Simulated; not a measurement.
A periodic model of amorphous Hf17O36C: The frame is taken from the quench, at a set temperature of 300 K (mean kinetic temperature of the stretch 350 K), run with the CHGNet potential and a short-range wall. O atoms were pushed apart under 1.9 Å during the dynamics, to hinder bonds among them. The volume is set by the preparation, not predicted. It is a model cell: composition and starting density were chosen by hand, and all elements were melted together. The stretch lasted under a few ps.

```yaml
crystal:
  lattice:
    - [8.86456, 0.00000, 0.00000]
    - [0.00000, 8.86456, 0.00000]
    - [0.00000, 0.00000, 8.86456]
  atoms:
    - { symbol: Hf, position: [0.45807, 0.40082, 0.52445] }
    - { symbol: Hf, position: [0.54736, 0.12198, 0.31037] }
    - { symbol: Hf, position: [0.34352, 0.79806, 0.39178] }
    - { symbol: Hf, position: [0.21650, 0.11703, 0.50869] }
    - { symbol: Hf, position: [0.07746, 0.66057, 0.06548] }
    - { symbol: Hf, position: [0.77758, 0.62204, 0.66856] }
    - { symbol: Hf, position: [0.31143, 0.91734, 0.02198] }
    - { symbol: Hf, position: [0.73106, 0.55543, 0.29536] }
    - { symbol: Hf, position: [0.95146, 0.05958, 0.88879] }
    - { symbol: Hf, position: [0.70319, 0.87595, 0.09580] }
    - { symbol: Hf, position: [0.69900, 0.32041, 0.01645] }
    - { symbol: Hf, position: [0.31819, 0.28965, 0.86995] }
    - { symbol: Hf, position: [0.84187, 0.24942, 0.58771] }
    - { symbol: Hf, position: [0.93740, 0.89626, 0.40413] }
    - { symbol: Hf, position: [0.59147, 0.00000, 0.72947] }
    - { symbol: Hf, position: [0.50341, 0.62147, 0.89969] }
    - { symbol: Hf, position: [0.07508, 0.27351, 0.20518] }
    - { symbol: O, position: [0.73908, 0.19719, 0.81148] }
    - { symbol: O, position: [0.05132, 0.15540, 0.70556] }
    - { symbol: O, position: [0.43283, 0.59397, 0.40382] }
    - { symbol: O, position: [0.91749, 0.19944, 0.06109] }
    - { symbol: O, position: [0.63506, 0.34074, 0.26954] }
    - { symbol: O, position: [0.70576, 0.51964, 0.86351] }
    - { symbol: O, position: [0.79468, 0.90822, 0.87295] }
    - { symbol: O, position: [0.08892, 0.89600, 0.95418] }
    - { symbol: O, position: [0.97300, 0.30104, 0.40992] }
    - { symbol: O, position: [0.46690, 0.40620, 0.99037] }
    - { symbol: O, position: [0.11531, 0.42183, 0.86274] }
    - { symbol: O, position: [0.15957, 0.47079, 0.16450] }
    - { symbol: O, position: [0.90517, 0.78118, 0.16861] }
    - { symbol: O, position: [0.52225, 0.85017, 0.94206] }
    - { symbol: O, position: [0.43092, 0.51265, 0.72218] }
    - { symbol: O, position: [0.15227, 0.84687, 0.51304] }
    - { symbol: O, position: [0.97886, 0.62392, 0.83061] }
    - { symbol: O, position: [0.84784, 0.01718, 0.56841] }
    - { symbol: O, position: [0.61171, 0.11181, 0.07129] }
    - { symbol: O, position: [0.62475, 0.78388, 0.65936] }
    - { symbol: O, position: [0.29032, 0.69209, 0.96710] }
    - { symbol: O, position: [0.96889, 0.45985, 0.65128] }
    - { symbol: O, position: [0.35893, 0.24351, 0.36035] }
    - { symbol: O, position: [0.60183, 0.19663, 0.55388] }
    - { symbol: O, position: [0.42701, 0.94775, 0.22668] }
    - { symbol: O, position: [0.40601, 0.08624, 0.83600] }
    - { symbol: O, position: [0.70136, 0.45786, 0.54085] }
    - { symbol: O, position: [0.87551, 0.68071, 0.45736] }
    - { symbol: O, position: [0.30520, 0.28489, 0.64028] }
    - { symbol: O, position: [0.22444, 0.18244, 0.04470] }
    - { symbol: O, position: [0.20724, 0.78801, 0.21179] }
    - { symbol: O, position: [0.86364, 0.47285, 0.13858] }
    - { symbol: O, position: [0.60782, 0.67439, 0.14314] }
    - { symbol: O, position: [0.73309, 0.98113, 0.30615] }
    - { symbol: O, position: [0.41668, 0.97338, 0.52519] }
    - { symbol: O, position: [0.09504, 0.06275, 0.32864] }
    - { symbol: C, position: [0.02460, 0.49394, 0.78030] }
```

These are PBE, scalar-relativistic without spin-orbit coupling (plane waves to 420 eV, PAW) values and carry that method's errors. Sampling: the zone centre alone; Fermi-Dirac width 0.02 eV; no spin polarisation.

Task: What static pressure (without the ions' kinetic part) does the frame have on this sampling and cutoff?

Result: 5.4 kbar

Task: List the forces that the calculation returns.

Result: 
| atom | Fx | Fy | Fz |
|---|---|---|---|
| Hf1 | 1.15 | 0.57 | -0.57 |
| Hf2 | 1.22 | 0.79 | 0.13 |
| Hf3 | -1.59 | -0.62 | 0.13 |
| Hf4 | 0.15 | -1.55 | 1.88 |
| Hf5 | 0.72 | -1.33 | 0.91 |
| Hf6 | 0.75 | 1.63 | 0.05 |
| Hf7 | -0.44 | 1.11 | 0.61 |
| Hf8 | 0.68 | -0.71 | 0.20 |
| Hf9 | 1.91 | 0.59 | -1.49 |
| Hf10 | -0.19 | 1.26 | 0.13 |
| Hf11 | 0.19 | -0.06 | 0.81 |
| Hf12 | -0.52 | 0.76 | 0.53 |
| Hf13 | 0.41 | -0.48 | -0.76 |
| Hf14 | 0.92 | -0.39 | -0.59 |
| Hf15 | 0.57 | 0.49 | -0.50 |
| Hf16 | -1.47 | -0.55 | 0.64 |
| Hf17 | -0.11 | 0.94 | -0.18 |
| O18 | 0.66 | 0.19 | 0.00 |
| O19 | 0.06 | -0.08 | -0.19 |
| O20 | 0.58 | -0.29 | 0.38 |
| O21 | -1.12 | -0.17 | -0.27 |
| O22 | 0.20 | 0.53 | -0.52 |
| O23 | 0.69 | -0.34 | 0.01 |
| O24 | -1.39 | -0.43 | 0.83 |
| O25 | 0.59 | 0.48 | -0.07 |
| O26 | -0.54 | -0.22 | 0.63 |
| O27 | 1.30 | -0.61 | 0.61 |
| O28 | -0.06 | -0.11 | -0.36 |
| O29 | -0.28 | 1.12 | 0.03 |
| O30 | -0.91 | 0.40 | 0.46 |
| O31 | 0.19 | 0.73 | -1.31 |
| O32 | -0.25 | 0.16 | -0.62 |
| O33 | -0.18 | 0.80 | -0.28 |
| O34 | -0.10 | 0.79 | 0.06 |
| O35 | -0.54 | -0.14 | 0.31 |
| O36 | 0.24 | 0.20 | 0.82 |
| O37 | -0.39 | -0.53 | 0.44 |
| O38 | 0.15 | -0.26 | -0.81 |
| O39 | 0.24 | -1.20 | 0.54 |
| O40 | -1.63 | 0.08 | 0.78 |
| O41 | 0.37 | -0.61 | -0.53 |
| O42 | 0.32 | -0.39 | -0.36 |
| O43 | 0.14 | -1.26 | -0.31 |
| O44 | -0.65 | 0.00 | -0.65 |
| O45 | -1.20 | -0.02 | -0.27 |
| O46 | -0.98 | -0.39 | -0.68 |
| O47 | -0.21 | -1.46 | -0.05 |
| O48 | -0.58 | -0.07 | -0.41 |
| O49 | -0.59 | 0.05 | -0.31 |
| O50 | 0.43 | -0.58 | 0.46 |
| O51 | 0.11 | -0.76 | -0.40 |
| O52 | 0.27 | 1.12 | 0.07 |
| O53 | -0.08 | 0.01 | -0.58 |
| C54 | 0.79 | 0.84 | 0.61 |
(forces in eV/Å)
